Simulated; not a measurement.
Consider a (11-20) superlattice of 3 layers of GaN and 1 of MgO (both in the wurtzite type), in-plane lattice that of ZnO; the cell holds Ga6N6Mg2O2 (MgO held in this type, which need not be the stable form).

Computed with PBE (plane waves to 420 eV, PAW). No spin–orbit coupling; PBE gaps are too small against experiment. Its k-point mesh 4×5×4, Fermi–Dirac width 0.01 eV.

**Question.** Predict its period and gap.

**Answer.** 
* **period**: 6.46 Å
* **in-plane lattice vector**: 5.680 Å
* **strain of bulk GaN held on this lattice, in plane and along the normal**: +1.91 and +0.96 %, then -0.83 %
* **PBE gap of the superlattice over the mesh and listed points off it**: 1.60 eV
